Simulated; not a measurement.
Consider the energy of the reaction between neutral defects in GaAs (zinc blende, F-43m). Reaction: cell B + H2 (gas) → cell A. Negative: the products are lower in energy.

Cell A: a supercell of 64 sites of GaAs (zinc blende, F-43m) with an NH2 group in place of one As (N off the site, with 2 H at 1.03 Å; the two H are equivalent by symmetry and 1.6 Å apart); spin state with PBE: run without spin, k-point mesh 2×2×2.
```xyz
66
Lattice="11.3524 0.0000 0.0000 0.0000 11.3524 0.0000 0.0000 0.0000 11.3524" Properties=species:S:1:pos:R:3 pbc="T T T"
Ga    -0.0067    -0.0067    -0.0818
As     1.3815     1.3815     1.4059
Ga    -0.0237     2.8183     2.8092
As     1.3990     4.3183     4.1196
Ga     2.8183    -0.0237     2.8092
As     4.3183     1.3990     4.1196
Ga     2.8089     2.8089     0.0240
As     4.2571     4.2571     1.3775
Ga     0.0747     0.0747     5.6478
As     1.6438     1.6438     6.8698
Ga     0.0734     2.8171     8.3710
As     1.3422     4.1977     9.9744
Ga     2.8171     0.0734     8.3710
As     4.1977     1.3422     9.9744
Ga     3.2532     3.2532     5.3112
N      4.2571     4.2571     8.1434
Ga    -0.0850     5.6931    -0.0714
As     1.3525     7.1618     1.2714
Ga    -0.0140     8.5283     2.7969
As     1.4186     9.9125     4.2433
Ga     2.7618     5.7525     2.6686
As     4.1959     7.1153     4.1196
Ga     2.8212     8.5993    -0.0714
As     4.2571     9.9333     1.3944
Ga     0.0391     5.6721     5.6539
As     1.5358     6.9785     7.1209
Ga     0.0296     8.4847     8.4288
As     1.4198     9.9793     9.8109
Ga     2.8868     5.6275     8.7936
As     4.3166     7.1720     9.9744
Ga     2.8422     8.4752     5.6539
As     4.2571     9.9333     7.0374
Ga     5.6931    -0.0850    -0.0714
As     7.1618     1.3525     1.2714
Ga     5.7525     2.7618     2.6686
As     7.1153     4.1959     4.1196
Ga     8.5283    -0.0140     2.7969
As     9.9125     1.4186     4.2433
Ga     8.5993     2.8212    -0.0714
As     9.9333     4.2571     1.3944
Ga     5.6721     0.0391     5.6539
As     6.9785     1.5358     7.1209
Ga     5.6275     2.8868     8.7936
As     7.1720     4.3166     9.9744
Ga     8.4847     0.0296     8.4288
As     9.9793     1.4198     9.8109
Ga     8.4752     2.8422     5.6539
As     9.9333     4.2571     7.0374
Ga     5.7053     5.7053     0.0240
As     7.1328     7.1328     1.4059
Ga     5.6960     8.5380     2.8092
As     7.0957     9.9542     4.2433
Ga     8.5380     5.6960     2.8092
As     9.9542     7.0957     4.2433
Ga     8.5210     8.5210    -0.0818
As     9.9333     9.9333     1.3538
Ga     5.2611     5.2611     5.3112
As     6.8704     6.8704     6.8698
Ga     5.6972     8.4408     8.3710
As     7.0944     9.8873     9.8109
Ga     8.4408     5.6972     8.3710
As     9.8873     7.0944     9.8109
Ga     8.4396     8.4396     5.6478
As     9.9333     9.9333     7.0207
H      4.8259     4.8259     7.4984
H      3.6883     3.6883     7.4984
```

Cell B: a supercell of 64 sites of GaAs (zinc blende, F-43m) with N on an As site (4 Ga at 2.08 Å); spin state with PBE: run without spin, k-point mesh 2×2×2.
```xyz
64
Lattice="11.3524 0.0000 0.0000 0.0000 11.3524 0.0000 0.0000 0.0000 11.3524" Properties=species:S:1:pos:R:3 pbc="T T T"
Ga    -0.0001    -0.0001     0.0001
As     1.4243     1.4243     1.4196
Ga     0.0328     2.8428     2.8709
As     1.4905     4.2527     4.3286
Ga     2.8428     0.0328     2.8709
As     4.2527     1.4905     4.3286
Ga     2.8379     2.8379    -0.0115
As     4.2571     4.2571     1.4190
Ga     0.0328     0.0328     5.6809
As     1.4905     1.4905     7.0908
Ga     0.0115     2.8379     8.5145
As     1.4905     4.2616     9.8619
Ga     2.8379     0.0115     8.5145
As     4.2616     1.4905     9.8619
Ga     3.0590     3.0590     5.8971
N      4.2571     4.2571     7.0952
Ga     0.0328     5.6715    -0.0328
As     1.4243     7.0900     1.4185
Ga    -0.0001     8.5143     2.8380
As     1.4243     9.9339     4.2624
Ga     2.8379     5.6764     2.8496
As     4.2616     7.0238     4.3286
Ga     2.8428     8.4815    -0.0328
As     4.2571     9.9333     1.4190
Ga     0.0115     5.6764     5.6760
As     1.4905     7.0238     7.0997
Ga     0.0328     8.4815     8.5096
As     1.4243     9.9328     9.9281
Ga     3.0590     5.4553     8.2934
As     4.2527     7.0238     9.8619
Ga     2.8379     8.5027     5.6760
As     4.2571     9.9333     7.0952
Ga     5.6715     0.0328    -0.0328
As     7.0900     1.4243     1.4185
Ga     5.6764     2.8379     2.8496
As     7.0238     4.2616     4.3286
Ga     8.5143    -0.0001     2.8380
As     9.9339     1.4243     4.2624
Ga     8.4815     2.8428    -0.0328
As     9.9333     4.2571     1.4190
Ga     5.6764     0.0115     5.6760
As     7.0238     1.4905     7.0997
Ga     5.4553     3.0590     8.2934
As     7.0238     4.2527     9.8619
Ga     8.4815     0.0328     8.5096
As     9.9328     1.4243     9.9281
Ga     8.5027     2.8379     5.6760
As     9.9333     4.2571     7.0952
Ga     5.6764     5.6764    -0.0115
As     7.0900     7.0900     1.4196
Ga     5.6715     8.4815     2.8709
As     7.0900     9.9328     4.2624
Ga     8.4815     5.6715     2.8709
As     9.9328     7.0900     4.2624
Ga     8.5143     8.5143     0.0001
As     9.9333     9.9333     1.4190
Ga     5.4553     5.4553     5.8971
As     7.0238     7.0238     7.0908
Ga     5.6764     8.5027     8.5145
As     7.0900     9.9339     9.9281
Ga     8.5027     5.6764     8.5145
As     9.9339     7.0900     9.9281
Ga     8.4815     8.4815     5.6809
As     9.9333     9.9333     7.0952
```

Reference: an isolated H2 molecule (singlet) in a box of 11 × 11 × 13 Å.

Computed with an electronic-structure code (plane waves, PAW), its PAW set soft_1, cutoff 420 eV, 500 eV for r2SCAN. The structures are at rest with PBE+D3(BJ), within the held lattices; other levels are single points on them. Neutral cells; Fermi-Dirac smearing of at most 0.05 eV in the solids, energies taken to zero width. The lattices are those relaxed with PBE+D3(BJ), so at other levels the solids can be strained, which adds to the spread. Larger cells are relaxed from a start prepared with the learned potential CHGNet till forces fall under 0.03 eV/Å, which some starts already meet. A dispersion term (D3(BJ), or D4 for r2SCAN) was computed beside these levels and is taken off wherever the name lacks it. Static lattices, no vibrational contributions. No structure search was made; lower ones may exist. Values are for these cell sizes. Cell A has symmetry Cmm2 within 0.02 Å and got no random move, so less symmetric positions, which may lie lower, weren't tried.

Question: Estimate the value that PBE+D3(BJ) returns for this input.

Answer: 0.37 eV, for cell B + H2 (gas) → cell A.

Question: What do the other levels give, and how wide is the spread?

Answer: 
```tsv
Method	value (eV)	less PBE+D3(BJ)
r2SCAN	0.53	0.16
r2SCAN+D4	0.46	0.09
```

The levels shown span 0.16 eV, from PBE+D3(BJ) (0.37) to r2SCAN (0.53).

The program is a code for electronic structure.
